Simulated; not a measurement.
CdGa2Te4 under a change: uniaxial strain ε_zz = +1.50 %

The reference is CdGa₂Te₄ (space group I-4, No. 82; a = 6.105 Å, c = 11.788 Å). Axes: x, y, z lie along a, b, c of the conventional cell.

Perturbation: the cell is stretched by 1.50 % along z with no lateral relaxation; the atoms relax in the strained cell.

Computed with PBEsol, without spin-orbit coupling. k-mesh 8×8×8 (Γ-centred); smearing 0.05 eV (Fermi–Dirac).

- Space group: I-4 (No. 82) (base I-4 (No. 82))
- Shortest interatomic distance: 2.639 Å (base 2.631 Å)
- Energy relative to the base (free energy F): +1.0 meV/atom
- Pressure (mean of the normal stresses, compression positive): -0.47 GPa (base 0.00 GPa)
- Band gap: 1.08 eV (base 1.13 eV)
- Gap character: direct at Γ (base direct at Γ)
- Electron mass: 0.17 mₑ along z, 0.092 mₑ across (at Γ) (base 0.19 mₑ along c, 0.091 mₑ across (at Γ))
- Valence-band top at Γ (three highest levels, from the VBM): 0.00, 0.00, -0.23 eV (base 0.00, 0.00, -0.24 eV)
- Largest internal atomic displacement: 0.014 Å
- Stress (xx, yy, zz, yz, xz, xy; compression positive): (-0.37, -0.37, -0.69, 0.00, 0.00, 0.00) GPa

Cost of the whole job for the changed cell (relaxation, final SCF and bands): about 9 core-minutes (a rough figure).

With Te present, leaving out spin-orbit coupling can change the band edges. Masses are band curvatures over ±0.01 Å⁻¹ around the edge. Whether these cells are dynamically stable was not tested.
